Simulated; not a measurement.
Bader charge (e) of the atoms of the slab's upper half, from the top down, for a constructed model of the (0001) surface of hcp Mg, a layer of Hf in place of the second plane (bottom of the slab: a bare face, its two planes held).

Computed with PBE (plane waves to 420 eV, PAW).

Model: 6-atom slab, 13.4 Å thick at the start, 13x13x1 mesh, Fermi-Dirac 0.1 eV, dipole correction, 2 atoms held, the rest relaxed; start symmetry kept, larger cells not searched; no spin, no spin-orbit, no U. It is one candidate, not shown to be the stable structure of the face.

Task: The atoms and their depths (Å) are Mg6 0.00, Hf5 2.57, Mg4 5.17. Give the Bader charge (e) of each.

Result: Mg6 0.57, Hf5 -1.09, Mg4 0.69.
